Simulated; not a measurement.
Related cells compared by their size of the site moment on Rh.

Cell A: a layer of C (graphite, P6₃/mmc), 33 atoms, hexagonal cell of 9.86 Å (84.2 Å²), symmetry P6mm within 0.02 Å, 1.8 Å thick under 16 Å of vacuum, in-plane vectors held at the crystal's; planes from bottom to top: C32 | Rh, its two faces unlike (dipole correction applied); added, foreign or displaced atoms, above the top plane: Rh bound to 6 C at 2.29 Å; spin state with PBE: net moment 0.6 μB a cell, k-point mesh 3×3×1.
```
RhC32
1.0
    9.85996     0.00000     0.00000
   -4.92998     8.53898     0.00000
    0.00000     0.00000    17.42612
C Rh
32 1
Direct
  0.00025   0.00029   0.45856
  0.08335   0.16665   0.45857
  0.00000   0.25000   0.45859
  0.08335   0.41670   0.45857
  0.00025   0.49996   0.45856
  0.08363   0.66671   0.45856
  0.00158   0.75079   0.45856
  0.08363   0.91692   0.45856
  0.24998   0.00002   0.45857
  0.33308   0.16637   0.45856
  0.24971   0.24975   0.45856
  0.33176   0.41588   0.45856
  0.24971   0.49996   0.45856
  0.33308   0.66671   0.45856
  0.24998   0.74997   0.45857
  0.33333   0.91667   0.45859
  0.50003   0.00002   0.45857
  0.58329   0.16637   0.45856
  0.49921   0.24842   0.45856
  0.58256   0.41512   0.45811
  0.49845   0.49923   0.45811
  0.58256   0.66744   0.45811
  0.49921   0.75079   0.45856
  0.58329   0.91692   0.45856
  0.75004   0.00029   0.45856
  0.83330   0.16665   0.45857
  0.75004   0.24975   0.45856
  0.83412   0.41588   0.45856
  0.75077   0.49923   0.45811
  0.83488   0.66744   0.45811
  0.75077   0.75155   0.45811
  0.83412   0.91824   0.45856
  0.66667   0.58333   0.56010
```

Cell B: a layer of C (graphite, P6₃/mmc), 33 atoms, hexagonal cell of 9.86 Å (84.2 Å²), symmetry P3m1 within 0.02 Å, 2.0 Å thick under 16 Å of vacuum, in-plane vectors held at the crystal's; planes from bottom to top: C32 | Rh, its two faces unlike (dipole correction applied); added, foreign or displaced atoms, above the top plane: Rh bound to 4 C at 2.01–2.42 Å; spin state with PBE: net moment 0.6 μB a cell, k-point mesh 3×3×1.
```xyz
33
Lattice="9.8600 0.0000 0.0000 -4.9300 8.5390 0.0000 0.0000 0.0000 17.8838" Properties=species:S:1:pos:R:3 pbc="T T T"
C      0.0002     0.0016     8.0021
C     -0.0025     1.4246     7.9852
C     -1.2316     2.1342     7.9602
C     -1.2328     3.5577     7.9561
C     -2.4650     4.2705     7.9602
C     -2.4650     5.6898     7.9852
C     -3.6960     6.4036     8.0021
C     -3.6967     7.8279     8.0097
C      2.4650     0.0000     8.0095
C      2.4650     1.4222     8.0097
C      1.2312     2.1338     8.0021
C      1.2247     3.5501     8.0076
C     -0.0059     4.2661     7.9757
C     -0.0107     5.6898     8.0076
C     -1.2339     6.4036     8.0021
C     -1.2333     7.8279     8.0097
C      4.9298     0.0016     8.0021
C      4.9325     1.4246     7.9852
C      3.6988     2.1338     8.0021
C      3.7053     3.5501     8.0076
C      2.4650     4.2573     8.0522
C      2.4650     5.6927     7.9964
C      1.2219     6.4103     8.0522
C      1.2296     7.8381     8.0076
C      7.3950     0.0068     7.9757
C      7.3950     1.4235     7.9561
C      6.1616     2.1342     7.9602
C      6.1628     3.5577     7.9561
C      4.9359     4.2661     7.9757
C      4.9407     5.6898     8.0076
C      3.7081     6.4103     8.0522
C      3.7004     7.8381     8.0076
Rh     2.4650     5.6927    10.0022
```

Computed with an electronic-structure code (plane waves, PAW), the program's default PAW set, cutoff 420 eV, 500 eV for r2SCAN. The structures are at rest with PBE+D3(BJ), within the held lattices; other levels are single points on them. HSE06 runs on a coarser k-point mesh, 2×2×1, and the moments hang strongly on the mesh: with PBE both cells hold a net 1.0 μB on 2×2×1 but 0.6 μB on 3×3×1. So the rise from PBE to HSE06 can't be put down to the functional alone, and small differences between the cells aren't shown to be converged. Some cells are metallic or hold partly filled levels, where a hybrid on a coarse mesh is less sure. Neutral cells; Fermi-Dirac smearing of at most 0.05 eV in the solids, energies taken to zero width. The lattices are those relaxed with PBE+D3(BJ), so at other levels the solids can be strained, which adds to the spread. Larger cells are relaxed from a start prepared with the learned potential CHGNet, on a coarser mesh till forces fall under 0.03 eV/Å, which some starts already meet. Cells are local rest points, mostly with their start's symmetry. Spin states are those reached from the starting moments, not proven ground states. No correction for cell size. A dispersion term ran beside these levels; it doesn't touch the electrons. Spin density integrated in a sphere around each atom; mean over the atoms, with the range where they differ.

Values (μB):

```csv
system,PBE,r2SCAN,HSE06
A,0.40,0.54,0.82
B,0.37,0.47,0.71
```

With PBE the value differs by no more than 0.03 μB between the cells. With r2SCAN the value of A exceeds that of B by 0.07 μB. With HSE06 the value of A exceeds that of B by 0.11 μB.

The program is an electronic-structure code.
